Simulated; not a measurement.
The reference is BeS in the zinc blende structure (space group F-43m, No. 216; a = 4.8761 Å). Axes: x, y, z lie along the cube axes.

Calculations: PBE (PAW, scalar-relativistic without spin-orbit coupling).

Modification: compressive biaxial strain of 2.50 % in the plane normal to [111], as in epitaxy on a mismatched substrate; the out-of-plane cell vector and the atoms relax.

Q: Estimate the effect on the ratio −ε⊥/ε∥.

A: The ratio −ε⊥/ε∥ amounts to 0.39.

Stability against distortions was not tested.
